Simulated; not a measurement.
**ZnSnP2: response to strain**

Consider ZnSnP2 in the chalcopyrite structure (space group I-42d, No. 122; a = 5.7023 Å, c = 11.4355 Å). Axes: x, y, z lie along a, b, c of the conventional cell.

Strains are applied to the cell and any free atomic positions relax; under biaxial strain the out-of-plane vector relaxes too.

Method: PBE (plane waves to 420 eV, PAW, scalar-relativistic without spin-orbit coupling).

Notes on the quantities. energy relative to the base: free energy F.

```json
[
 {"case": "base", "energy relative to the base": "0 meV/atom", "band gap": "0.68 eV", "electron mass": "0.061 mₑ along c, 0.058 mₑ across (at Γ)"},
 {"case": "biaxial strain −0.23 %, plane normal [001], relaxed out of plane", "energy relative to the base": "+0.1 meV/atom", "band gap": "0.68 eV", "electron mass": "0.063 mₑ out of plane, 0.058 mₑ in plane (at Γ)"},
 {"case": "biaxial strain +2.22 %, plane normal [001], relaxed out of plane", "energy relative to the base": "+7.0 meV/atom", "band gap": "0.45 eV", "electron mass": "0.044 mₑ along k, 0.054 mₑ across (at Γ)"},
 {"case": "biaxial strain +4.28 %, plane normal [001], relaxed out of plane", "energy relative to the base": "+25 meV/atom", "band gap": "0.26 eV", "electron mass": "–"},
 {"case": "isotropic strain −2.83 %", "energy relative to the base": "+38 meV/atom", "band gap": "1.10 eV", "electron mass": "0.096 mₑ along c, 0.088 mₑ across (at Γ)"},
 {"case": "uniaxial strain ε_zz = −5.79 %", "energy relative to the base": "+26 meV/atom", "band gap": "0.81 eV", "electron mass": "0.074 mₑ along z, 0.083 mₑ across (at Γ)"},
 {"case": "tensor shear ε_yz = +1.85 %", "energy relative to the base": "+5.0 meV/atom", "band gap": "0.53 eV", "electron mass": "0.057 mₑ along x, 0.056 mₑ along y, 0.059 mₑ along z (at Γ)"},
 {"case": "tensor shear ε_yz = +2.44 %", "energy relative to the base": "+8.8 meV/atom", "band gap": "0.47 eV", "electron mass": "0.057 mₑ along x, 0.055 mₑ along y, 0.058 mₑ along z (at Γ)"}
]
```

Masses are band curvatures over ±0.01 Å⁻¹ around the edge. Along k means along the line from Γ to the band edge. Stability against distortions was not tested. The zero or small gap of ZnSnP2 under biaxial strain +4.28 %, plane normal [001], relaxed out of plane can change with the level of theory.

The program is a code for electronic structure.
